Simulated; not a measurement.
Base system: an 8-atom supercell of InCuS₂ in the chalcopyrite structure (space group I-42d, No. 122) at its relaxed geometry.

```
InCuS2
1.0
   -2.74161     2.74161     5.52189
    5.48323     0.00000     0.00000
    0.00000     5.48323     0.00000
Cu In S
2 2 4
Direct
  0.50000   0.25000   0.25000
  0.00000   0.00000   0.00000
  0.50000   0.75000   0.75000
  0.00000   0.50000   0.50000
  0.75000   0.12500   0.34207
  0.75000   0.62500   0.90793
  0.25000   0.90793   0.12500
  0.25000   0.34207   0.62500
```

All numbers come from PBEsol/PAW, without spin-orbit coupling.

Before the change:

The pressure is 0.0 GPa.

It is then changed as follows: a neutral In on a S site (antisite), atoms relaxed at fixed cell, starting from a slightly rattled geometry.

What happens to the pressure, largest displacement of a host atom from its site in the perfect cell and shift of the substituted atom off its lattice site?

The pressure goes from zero to 4.1 GPa; the largest displacement of a host atom from its site in the perfect cell is 0.67 Å; the shift of the substituted atom off its lattice site is 0.94 Å.

In so small a cell the defect repeats every few ångströms: this is an ordered compound, not a dilute defect. A case with no gap was solved on a k-mesh chosen for an insulator, which is coarse for it. All final runs are without spin polarisation. The defect cell is not spin-polarised.
